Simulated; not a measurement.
A periodic model of molten Al$_{12}$N$_{12}$Te$_{36}$: The frame is taken from the liquid, at a set temperature of 1300 K (mean kinetic temperature of the stretch 1393 K), run with the CHGNet potential and a short-range wall. N atoms were pushed apart under 1.9 Å during the dynamics, to hinder bonds among them. The volume is set by the preparation, not predicted. It is a model cell: composition and starting density were chosen by hand, and all elements were melted together. Al and N balance as Al³⁺ and N³⁻, so the Te is in excess of a charge-balanced nitride. Levels lie close to the Fermi energy in this frame, and no moments were tried. The stretch lasted under a few ps.

```
CELL_PARAMETERS angstrom
     11.75945     0.00000     0.00000
      0.00000    11.75945     0.00000
      0.00000     0.00000    11.75945
ATOMIC_POSITIONS crystal
  Al 0.38417 0.21528 0.87976
  Al 0.06446 0.23423 0.85328
  Al 0.89765 0.11918 0.43818
  Al 0.85208 0.82598 0.44523
  Al 0.63201 0.21095 0.28996
  Al 0.79365 0.42953 0.18760
  Al 0.14062 0.98730 0.56601
  Al 0.09033 0.54157 0.91628
  Al 0.37053 0.20251 0.13271
  Al 0.48489 0.99485 0.09804
  Al 0.65120 0.04250 0.46847
  Al 0.32137 0.40038 0.98259
  N  0.50632 0.13778 0.18339
  N  0.56511 0.18102 0.41451
  N  0.21422 0.23087 0.89258
  N  0.62991 0.36391 0.24725
  N  0.80859 0.98565 0.44433
  N  0.46686 0.33503 0.94868
  N  0.04935 0.08437 0.46553
  N  0.24469 0.50724 0.91275
  N  0.34041 0.37055 0.15686
  N  0.86224 0.18037 0.56663
  N  0.34826 0.09618 0.01214
  N  0.02532 0.23538 0.68919
  Te 0.72049 0.68589 0.32079
  Te 0.85412 0.15140 0.97736
  Te 0.39716 0.65444 0.56990
  Te 0.98424 0.44345 0.32859
  Te 0.32375 0.04220 0.66458
  Te 0.76017 0.52438 0.99611
  Te 0.37595 0.62538 0.29924
  Te 0.84501 0.20164 0.22715
  Te 0.20246 0.05497 0.95001
  Te 0.59936 0.22831 0.99209
  Te 0.10709 0.64522 0.16656
  Te 0.90171 0.34380 0.63553
  Te 0.61729 0.50798 0.63565
  Te 0.88411 0.54485 0.79752
  Te 0.49453 0.30083 0.50009
  Te 0.75552 0.07449 0.67479
  Te 0.19782 0.97819 0.22400
  Te 0.35927 0.69596 0.04381
  Te 0.97003 0.37788 0.01298
  Te 0.85266 0.85892 0.19470
  Te 0.62986 0.95357 0.93882
  Te 0.25710 0.63478 0.78135
  Te 0.80274 0.60147 0.53345
  Te 0.55744 0.71261 0.94850
  Te 0.09831 0.84229 0.72839
  Te 0.32371 0.08825 0.40474
  Te 0.42254 0.90328 0.27022
  Te 0.63278 0.84529 0.60674
  Te 0.25565 0.48248 0.56471
  Te 0.04734 0.75965 0.47405
  Te 0.13267 0.23061 0.52233
  Te 0.56169 0.20658 0.73485
  Te 0.49610 0.45998 0.16195
  Te 0.83646 0.82882 0.73446
  Te 0.15373 0.21204 0.15900
  Te 0.99486 0.75403 0.00585
```

Calculation: PBE-D3(BJ), scalar-relativistic without spin-orbit coupling, PAW (unnamed code default set, large-core Te) (plane waves to 420 eV). Sampling: one k-point at (1/4, 1/4, 1/4); Fermi-Dirac width 0.1 eV; no spin polarisation. One k-point is coarse where levels lie close to the Fermi energy, as here: forces can move by some tenths of an eV/Å on a denser mesh.

Problem. What static pressure (without the ions' kinetic part) does the frame have on this sampling and cutoff?

Solution. 0.46 GPa

Problem. Give the forces on the atoms.

Solution. 
```tsv
atom	Fx	Fy	Fz
Al1	-1.49	-1.46	0.02
Al2	-0.52	0.65	-1.95
Al3	0.61	-2.40	-1.51
Al4	-1.86	2.76	-0.25
Al5	-1.08	1.00	-4.38
Al6	-1.13	-0.86	2.35
Al7	-1.63	0.23	-1.61
Al8	0.41	0.42	0.46
Al9	0.51	1.22	0.70
Al10	-0.17	3.04	-1.77
Al11	0.88	-0.39	0.23
Al12	0.88	-0.94	2.06
N13	1.11	0.05	-0.74
N14	1.64	-4.03	2.49
N15	1.57	0.16	-0.51
N16	0.11	1.87	-1.25
N17	-0.87	-0.30	-0.61
N18	-1.82	-0.11	-0.52
N19	1.55	-0.02	1.03
N20	-1.33	0.18	-0.82
N21	0.94	-0.62	-1.56
N22	-2.71	1.69	2.61
N23	4.03	0.01	-0.07
N24	1.61	0.69	1.80
Te25	-0.17	0.28	-1.13
Te26	0.48	-1.18	-1.45
Te27	1.40	1.43	-0.69
Te28	-0.42	0.49	-0.52
Te29	0.61	-0.10	0.50
Te30	-1.50	0.44	0.64
Te31	0.27	0.12	0.36
Te32	0.17	-0.60	0.97
Te33	-1.51	-0.28	-0.26
Te34	0.67	0.48	0.12
Te35	0.60	-0.93	1.08
Te36	-0.28	-1.24	-0.55
Te37	-0.16	-0.35	0.24
Te38	1.08	0.54	-1.76
Te39	-1.13	1.52	1.14
Te40	1.37	0.73	-0.63
Te41	-1.14	-0.31	-0.25
Te42	-1.40	0.20	0.52
Te43	1.25	-0.43	0.45
Te44	-0.27	0.11	-0.13
Te45	-0.02	-0.48	0.19
Te46	-0.20	-0.30	0.93
Te47	0.42	-0.94	0.29
Te48	1.74	0.35	-0.72
Te49	-0.50	-0.03	0.24
Te50	-0.12	0.70	0.41
Te51	0.39	-2.19	2.10
Te52	-1.76	-0.26	-0.39
Te53	-0.85	-1.17	-0.07
Te54	1.85	-0.23	0.05
Te55	-0.88	-0.23	0.23
Te56	-0.16	0.84	0.05
Te57	0.88	-1.05	1.26
Te58	0.55	0.10	0.14
Te59	-1.93	0.13	1.05
Te60	-0.60	1.00	-0.64
```
(forces in eV/Å)
